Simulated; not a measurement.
Take SnTe in the rock salt structure (space group Fm-3m, No. 225; a = 6.4093 Å) as the base. Axes: x, y, z lie along the cube axes.

Method: Kohn–Sham DFT with the PBE functional, run with PAW and 420 eV plane waves, no spin-orbit coupling, earlier PAW set.

A first run, uniaxial strain ε_zz = +2.01 %, gives secant values C11 ≈ 100 GPa and C12 ≈ 3.6 GPa from its stress. A second run applies isotropic strain −2.89 %.

Question: What does linear elasticity predict for the bulk modulus −ΔP/(ΔV/V₀) in the second run, and what does the run give?

Answer: Linear elasticity: (C11 + 2 C12)/3 = 36 GPa. The run gives 51 GPa; any difference comes from nonlinear terms at these strains and numerical noise.

Stability against distortions was not tested.
